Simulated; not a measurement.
Band offset of AgCl/AgBr (110) on AgCl by the potential line-up, from a (110) superlattice of 7 layers of AgCl and 7 of AgBr (both in the rock salt type), in-plane lattice that of AgCl; the cell holds Ag14Cl7Br7. Offsets are the edge of AgBr less that of AgCl.

Levels used, each named beside its values: PBE (plane waves to 420 eV, PAW); HSE06 (plane waves to 420 eV, PAW). Geometries and values that name no level are of the first. Spin–orbit coupling is left out; PBE gaps are too small against experiment. Its k-point mesh 6×4×1, Fermi–Dirac width 0.01 eV. HSE06 ran on meshes of its own (5×4×5); its edges and gaps are taken over the mesh and over extra points off it, mostly where PBE has its edges.

```json
[
 {"quantity (eV)": "valence edge over the bulk's mean potential (HSE06)", "AgCl": "0.672", "AgBr": "2.034"},
 {"quantity (eV)": "conduction edge over the same (HSE06)", "AgCl": "3.100", "AgBr": "3.863"}
]
```

In the superlattice the mean electrostatic potential energy in AgBr lies -0.927 eV against that in AgCl (PBE).

Task: Work out the offsets and the type of alignment.

Result: Valence: 2.034 − (0.672) + (-0.927) = +0.44 eV. Conduction: 3.863 − (3.100) + (-0.927) = -0.16 eV. The junction is type I (straddling).
